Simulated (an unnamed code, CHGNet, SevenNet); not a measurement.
## TaN (P-62m, No. 189): properties by level of theory

| level (code) | equilibrium lattice constant a (Å) | c axis length (Å) |
|---|---|---|
| CHGNet 0.3.0 | 5.250 | 2.903 |
| CHGNet-r²SCAN | 5.207 | 2.914 |
| SevenNet-0 | 5.226 | 2.928 |
| PBE-D3(BJ) (unnamed code) | 5.188 | 2.904 |
| r²SCAN+rVV10 (unnamed code) | 5.189 | 2.905 |

The unnamed code's density-functional and Hartree–Fock values are scalar-relativistic unless marked +SOC, with PAW data made under PBE.

Computed values are for the static lattice.

The unnamed code is an electronic-structure program.
